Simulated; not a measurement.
Consider a 32-atom cell of Pb(Se,Te) started in the rock salt structure, site fractions Se 0.250, Te 0.750, short-range order -0.06 in the first shell of the mixed sites (0 is random, a negative value favours unlike neighbours), space group Fmm2 at the end, an ordered arrangement that its symmetry holds. Its start:

```yaml
crystal:
  lattice:
    - [-6.48370, 6.48370, 6.48543]
    - [6.48370, -6.48370, 6.48543]
    - [6.48388, 6.48388, -6.48543]
  atoms:
    - { symbol: Pb, position: [0.98892, 0.25063, 0.76174] }
    - { symbol: Pb, position: [0.00002, 0.51154, 0.51156] }
    - { symbol: Pb, position: [0.99996, 0.73793, 0.23788] }
    - { symbol: Pb, position: [0.25063, 0.98892, 0.76174] }
    - { symbol: Pb, position: [0.98889, 0.98889, 0.97777] }
    - { symbol: Pb, position: [0.25001, 0.25001, 0.50002] }
    - { symbol: Pb, position: [0.23792, 0.49995, 0.23788] }
    - { symbol: Pb, position: [0.51111, 0.77283, 0.76174] }
    - { symbol: Pb, position: [0.23921, 0.75002, 0.98922] }
    - { symbol: Pb, position: [0.51154, 0.00002, 0.51156] }
    - { symbol: Pb, position: [0.49995, 0.23792, 0.23788] }
    - { symbol: Pb, position: [0.77283, 0.51111, 0.76174] }
    - { symbol: Pb, position: [0.50002, 0.50002, 0.00005] }
    - { symbol: Pb, position: [0.76069, 0.76069, 0.52139] }
    - { symbol: Pb, position: [0.73793, 0.99996, 0.23788] }
    - { symbol: Pb, position: [0.75002, 0.23921, 0.98922] }
    - { symbol: Te, position: [0.49916, 0.75111, 0.25027] }
    - { symbol: Se, position: [0.49909, 0.99909, 0.99818] }
    - { symbol: Te, position: [0.50343, 0.24879, 0.75223] }
    - { symbol: Te, position: [0.75111, 0.49916, 0.25027] }
    - { symbol: Te, position: [0.50386, 0.50386, 0.50257] }
    - { symbol: Te, position: [0.75110, 0.75110, 0.99754] }
    - { symbol: Se, position: [0.75087, 0.00069, 0.75156] }
    - { symbol: Te, position: [0.99662, 0.24876, 0.24538] }
    - { symbol: Te, position: [0.75131, 0.25131, 0.50262] }
    - { symbol: Se, position: [0.99909, 0.49909, 0.99818] }
    - { symbol: Se, position: [0.00069, 0.75087, 0.75156] }
    - { symbol: Te, position: [0.24876, 0.99662, 0.24538] }
    - { symbol: Te, position: [0.99871, 0.99871, 0.50257] }
    - { symbol: Te, position: [0.24644, 0.24644, 0.99754] }
    - { symbol: Te, position: [0.24879, 0.50343, 0.75223] }
    - { symbol: Te, position: [0.25131, 0.75131, 0.50262] }
```

The mixing enthalpy is taken against the end members in the rock salt type, relaxed in the same cell and mesh.

All values below come from PBE (plane waves to 420 eV, PAW). No spin–orbit coupling; with elements this heavy it can move edges by tenths of an eV. Its k-point mesh 3×3×3, Fermi–Dirac width 0.01 eV.

| end member | weight | volume per atom (Å³) | PBE gap (eV) |
|---|---|---|---|
| PbSe | 0.250 | 30.14 | 0.44 |
| PbTe | 0.750 | 35.52 | 0.83 |

Q: Predict the alloy's volume, bond lengths, mixing enthalpy and gap.

A: The volume per atom comes out as 34.12 Å³ and the Pb–Te bonds is 3.268 Å on average, from 3.235 to 3.341 (72). Of the Pb–Se bonds, 20 come out as 3.159 Å on average, from 3.152 to 3.168, while the other four, in straight Se–Pb–Se lines, are longer and not in this mean. The mixing enthalpy per site of the mixed sublattice is 24 meV. The departure of the mean lattice parameter from Vegard's line is under 0.15 %, inside the noise of the relaxations and the PBE gap over the mesh and listed points off it comes out as 0.49 eV.
